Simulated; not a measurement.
**PbS: pressure series**

Consider PbS in the rock salt structure (space group Fm-3m, No. 225; a = 6.009 Å).

Cell and atoms are relaxed at each pressure.

The values are results of an electronic-structure code, PBE, PAW, cutoff 420 eV, no SOC, not measurements.

Notes on the quantities. enthalpy: H = E + PV relative to the base's energy.

```csv
case,band gap,electron mass,enthalpy,lattice parameter a
base,0.49 eV,0.16 mₑ (at L),–,6.009 Å
pressure −2 GPa,0.62 eV,"0.19 mₑ along k, 0.16 mₑ across (at L)",-0.35 eV/atom,6.093 Å
pressure −1 GPa,0.56 eV,"0.17 mₑ along k, 0.16 mₑ across (at L)",-0.17 eV/atom,6.049 Å
pressure 0.3 GPa,0.47 eV,–,+0.05 eV/atom,5.998 Å
pressure 0.7 GPa,0.45 eV,"0.14 mₑ along k, 0.16 mₑ across (at L)",+0.12 eV/atom,5.983 Å
pressure 1.5 GPa,0.40 eV,"0.13 mₑ along k, 0.16 mₑ across",+0.25 eV/atom,5.956 Å
pressure 3 GPa,0.31 eV,"0.10 mₑ along k, 0.16 mₑ across (at L)",+0.49 eV/atom,5.908 Å
pressure 5 GPa,0.20 eV,"0.070 mₑ along k, 0.16 mₑ across (at L)",+0.81 eV/atom,5.851 Å
pressure 7.5 GPa,0.06 eV,–,+1.20 eV/atom,5.789 Å
```

Spin-orbit coupling, missing from the scalar runs, can matter with Pb. Load acts through the strain it causes; cell and atoms are relaxed under it. Effective masses come from finite differences of ±0.01 Å⁻¹. Along k means along the line from Γ to the band edge. No phonon test of stability was made. No other phases were tried under pressure. The base started in P3_121 and relaxed to Fm-3m at this level. The zero or small gap of PbS under pressure 5 GPa and PbS under pressure 7.5 GPa can change with the level of theory.
